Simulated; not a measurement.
Cell and atoms of amorphous Hf$_{10}$Al$_{10}$O$_{35}$:

```xyz
55
Lattice="8.8719 -0.2957 -0.2243 -0.2957 8.8665 0.3699 -0.2243 0.3699 8.4309" Properties=species:S:1:pos:R:3 pbc="T T T"
Hf     2.2212     0.8296     3.1495
Hf     5.1574     7.7085     4.7564
Hf     3.3908     4.4357     3.8539
Hf     6.6726     4.0152     4.2838
Hf     0.6544     3.8556     2.0267
Hf    -0.1895     7.0741     3.8985
Hf     0.8051     4.3059     6.4235
Hf     6.9326     0.7196     1.9963
Hf     8.4540     1.3312     4.7500
Hf     4.5731     5.2391     6.7382
Al     4.7846     1.5462     5.6406
Al     3.5827     8.2105     7.9980
Al     3.9648     1.7874     0.1945
Al     6.8865     8.8404     7.7528
Al     1.9390     6.6578     1.3339
Al     0.7139     1.6093     8.4179
Al     0.4216     7.8890     6.8479
Al     5.4552     6.8479     1.4963
Al     5.7024     3.7070     1.0925
Al     7.7098     5.6084     0.4644
O      4.1753     7.2219     6.6217
O      5.8679     5.3799     0.1849
O      5.2340     8.1787     2.7653
O      6.1271     5.7032     5.3887
O      7.2709     8.2226     4.2084
O      2.5023     1.0068     0.9210
O      0.2369     1.7299     2.8699
O      5.6157     8.1481     0.2440
O      1.2358     7.8173     2.6377
O      2.5443     2.8320     2.8088
O      0.6077     5.5428     0.7304
O      8.1658     0.5341     0.3743
O      3.9674     6.3273     4.0852
O      2.0109     5.2731     2.6506
O      7.5331     3.7314     1.0431
O      0.8679     3.3959     8.2917
O      7.6988     7.2355     7.5671
O      7.2681     6.5829     1.9969
O      7.8072     3.1882     5.7790
O      0.8281     8.7592     5.0813
O      0.1172     0.8493     6.8625
O      1.2478     2.7903     5.2105
O      6.3625     0.6317     5.8581
O      3.8683     1.1651     7.1432
O      2.7562     4.8012     5.9170
O      1.7361     7.9334     8.0440
O      4.0097     0.5937     4.3138
O      5.2056     4.3010     2.7450
O      4.8626     3.3209     5.3341
O      5.4387     1.8597     1.2310
O      8.4562     4.6370     3.4322
O      0.3330     6.3221     5.8462
O      3.7065     6.7327     1.0634
O      6.8342     2.0578     3.5711
O      4.0937     3.8609     8.2397
```

Computed with PBE, scalar-relativistic without spin-orbit coupling (plane waves to 420 eV, PAW).

The cell was made by melting and quenching with the CHGNet potential and then relaxed with DFT. O atoms were pushed apart under 1.9 Å during the dynamics, to hinder bonds among them. The hot cell started wider than the set density and was brought back towards it in steps. It is the lowest in DFT energy of 2 quenches. It is a model cell: composition and starting density were chosen by hand, and all elements were melted together. No dispersion term was used. A short ab initio anneal came between quench and relaxation. Its density started from a set value of 6.57 and ended at 6.57 g/cm³. The simulated quench (nominally 380 K/ps over its main leg) is rapid and tends to freeze in more defects than a deposited or slowly cooled glass has. One small periodic cell is one sample of the glass; other quenches scatter about these values. The volume was held where the preparation left it and the shape relaxed, at a PBE pressure of -3.1 GPa (tension). Stress components on the final sampling reach 3.2 GPa.

Neighbours within Hf-Hf 3.34 Å, Hf-Al 3.00 Å, Hf-O 2.60 Å, Al-Al 2.66 Å, Al-O 2.20 Å, O-O 1.58 Å count as bonded. Two cations that share two anions don't count as bonded, nor two that share one unless they lie closer than Hf-Hf 3.25 Å, Hf-Al 2.92 Å, Al-Al 2.59 Å.

### Question
Give the coordination numbers, mean bond lengths and angles.

### Answer

```
Property                                                                  Result
---------------------------------  ---------------------------------------------
Mean coordination of Hf by anions  6.30 (1 with 5, 6 with 6, 2 with 7, 1 with 8)
Mean coordination of Al by anions                      4.70 (3 with 4, 7 with 5)
Mean coordination of O                      3.14 (2 with 2, 26 with 3, 7 with 4)
Mean Hf-O bond                              2.165 Å (spread 0.125 Å, 63 counted)
Mean Al-O bond                              1.859 Å (spread 0.065 Å, 47 counted)
Bond angle at Hf                                       mean 102.5°, spread 28.8°
Bond angle at Al                                       mean 107.0°, spread 23.7°
Bond angle at O                                        mean 114.2°, spread 17.2°
```

### Question
List the pairs of like atoms that count as bonded by the rules above.

### Answer
There are none by these rules.

### Question
What Bader charges do the atoms carry, from a run on one k-point at (1/4, 1/4, 1/4)?

### Answer
Means (range): Hf +2.62 e (+2.60 to +2.66), Al +2.53 e (+2.52 to +2.54), O -1.47 e (-1.69 to -1.22).
| atom | charge (e) |
|---|---|
| Hf1 | +2.66 |
| Hf2 | +2.62 |
| Hf3 | +2.62 |
| Hf4 | +2.62 |
| Hf5 | +2.65 |
| Hf6 | +2.61 |
| Hf7 | +2.60 |
| Hf8 | +2.62 |
| Hf9 | +2.60 |
| Hf10 | +2.61 |
| Al11 | +2.52 |
| Al12 | +2.54 |
| Al13 | +2.52 |
| Al14 | +2.53 |
| Al15 | +2.54 |
| Al16 | +2.52 |
| Al17 | +2.53 |
| Al18 | +2.53 |
| Al19 | +2.53 |
| Al20 | +2.53 |
| O21 | -1.42 |
| O22 | -1.62 |
| O23 | -1.38 |
| O24 | -1.32 |
| O25 | -1.33 |
| O26 | -1.60 |
| O27 | -1.35 |
| O28 | -1.66 |
| O29 | -1.41 |
| O30 | -1.31 |
| O31 | -1.56 |
| O32 | -1.55 |
| O33 | -1.22 |
| O34 | -1.36 |
| O35 | -1.55 |
| O36 | -1.47 |
| O37 | -1.67 |
| O38 | -1.57 |
| O39 | -1.30 |
| O40 | -1.41 |
| O41 | -1.61 |
| O42 | -1.26 |
| O43 | -1.60 |
| O44 | -1.69 |
| O45 | -1.29 |
| O46 | -1.68 |
| O47 | -1.47 |
| O48 | -1.47 |
| O49 | -1.51 |
| O50 | -1.54 |
| O51 | -1.33 |
| O52 | -1.44 |
| O53 | -1.67 |
| O54 | -1.30 |
| O55 | -1.56 |
